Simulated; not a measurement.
**Effect of biaxial strain −1.50 %, plane normal [001], relaxed out of plane on PtSe2**

Consider PtSe2 in the CdI2 type structure (space group P-3m1, No. 164; a = 3.772 Å, c = 4.821 Å; layered; relaxed with 0.1 eV smearing). Axes: x lies along a and z along c of the hexagonal cell.

The change: compressive biaxial strain of 1.50 % in the plane normal to [001], as in epitaxy on a mismatched substrate; the out-of-plane cell vector and the atoms relax.

Calculations: Kohn–Sham DFT with the PBE-D3(BJ) functional, run with PAW and 420 eV plane waves, no spin-orbit coupling. k-mesh 18×18×12 (Γ-centred); smearing 0.1 eV (Fermi–Dirac).

```csv
quantity,base,changed,shift
volume per atom,19.80 Å³,19.63 Å³,-0.177 Å³
space group,P-3m1 (No. 164),P-3m1 (No. 164),–
shortest interatomic distance,2.526 Å,2.515 Å,-0.0115 Å
"pressure (mean of the normal stresses, compression positive)",0.0 GPa,2.0 GPa,+2.0 GPa
band gap,zero,zero,–
out-of-plane strain,–,+2.15 %,–
```

Final structure (turned so that z lies along the plane normal):

```yaml
crystal:
  lattice:
    - [3.71564, 0.00000, 0.00000]
    - [1.85782, 3.21784, 0.00000]
    - [0.00000, 0.00000, 4.92478]
  atoms:
    - { symbol: Pt, position: [0.00000, 0.00000, 0.00000] }
    - { symbol: Se, position: [0.33333, 0.33333, 0.26642] }
    - { symbol: Se, position: [0.66667, 0.66667, 0.73358] }
```

No phonon test of stability was made. All final runs are without spin polarisation. The zero gap is as expected: bulk PtSe2 is a semimetal, unlike its monolayer, which is a semiconductor.
